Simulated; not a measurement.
## How far PBE and r2SCAN part for hypothetical anatase ZnF2

Start from ZnF2 in the anatase structure (space group I4_1/amd, No. 141; a = 4.024 Å, c = 10.059 Å; a hypothetical phase, not in the database extracts checked).

(Cell as relaxed with PBE.)

Levels (PAW): PBE (420 eV, spin-orbit coupling left out); r2SCAN (500 eV, without spin-orbit coupling).

Each level relaxes its own structure.

| quantity | PBE | r2SCAN |
|---|---|---|
| volume per atom | 13.58 Å³ | ___ |
| lattice parameter a | 4.024 Å | ___ |
| lattice parameter c | 10.059 Å | ___ |
| band gap | 3.63 eV | ___ |
| gap character | indirect, Γ–X (86 % along) → Γ | ___ |
| electron mass | 0.47 mₑ | ___ |

### Question
Predict the r2SCAN column.

### Answer

- volume per atom, r2SCAN: 12.78 Å³
- lattice parameter a, r2SCAN: 3.962 Å
- lattice parameter c, r2SCAN: 9.770 Å
- band gap, r2SCAN: 4.37 eV
- gap character, r2SCAN: indirect, Γ–X (87 % along) → Γ
- electron mass, r2SCAN: 0.48 mₑ

PBE's volume per atom lies 0.80 Å³ above r2SCAN's (6.2 %); PBE's lattice parameter a lies 0.0628 Å above r2SCAN's (1.6 %); PBE's lattice parameter c lies 0.289 Å above r2SCAN's (3.0 %); PBE's band gap lies 0.74 eV below r2SCAN's; the two agree on the gap character. Neither level is exact; r2SCAN is the comparison here, not a measurement.

Effective masses come from finite differences of ±0.01 Å⁻¹. Stability against distortions was not tested.
